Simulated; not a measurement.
An H-capped Ge nanowire along [110], 30 atoms a period besides the caps, relaxed period 4.097 Å, atoms relaxed at each strain.

| strain | energy (meV a period) | axial force (nN) |
|---|---|---|
| -0.015 | +65.3 | -3.45 |
| +0.015 | +60.8 | +3.12 |

The numbers are results of PBE (plane waves to 420 eV, PAW), not measurements. Mesh 1×1×8. No spin polarisation. It repeats along c; a and b span vacuum. An idealised model, cut from the bulk lattice. It keeps the symmetry and period of its start, so it need not be a minimum against all distortions. Values not marked SOC lack spin–orbit coupling. Buckling under compression is shut out by symmetry and the short period. Energies are free energies at a Fermi–Dirac width of 0.02 eV, from the unstrained cell.

Largest distance between nuclei across the axis 17.6 Å.

Task: Work out the axial stiffness dF/dε in two ways, and what it means for a modulus.

Result: From the forces: (+3.12 − (-3.45))/0.030 = 219 nN. From the energies: (E₊ + E₋)/(ε² c) = 0.1261 eV/(0.015² × 4.097 Å) = 136.8 eV/Å = 219 nN. The two agree to within 1 %. A modulus needs an area, which is a convention at this size: a disc as wide as the nuclei (17.6 Å) gives 90 GPa, one 2.5 Å wider 69 GPa.
